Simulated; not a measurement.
Structures of equal composition on the (000-1) surface of 4H silicon carbide (C plane on top): 2x2 C adatom at H3; 2x2 C adatom at T1; 2x2 C adatom at T4. The slabs share one bottom face, and each structure is named by its start. These are constructed structures in small cells; real faces may alloy, dewet or reconstruct in larger ones, and not all known structures of the face are among them. Slabs of about 11 Å, Fermi-Dirac smearing of 0.025 eV. Bottom of the slabs: H caps. Relaxed from the named starts with such symmetry as they have, on meshes of like density; energies extrapolated to zero smearing; no spin polarisation; no spin-orbit coupling, no U. Structures with unpaired electrons in dangling bonds could lie lower with spin polarisation, which was not tried here.

These are r2SCAN, at the PBE geometry (plane waves to 500 eV, PAW) values and carry that method's errors.

### Question
Order them by energy per 1x1 cell (lowest first) at the level r2SCAN, at the PBE geometry, without spin polarisation.

### Answer
2x2 C adatom at H3 (0.000 eV), 2x2 C adatom at T1 (0.249 eV, no gap on the mesh), 2x2 C adatom at T4 (0.344 eV (3 C–C bonds formed), a narrow gap of 0.29 eV by band count)
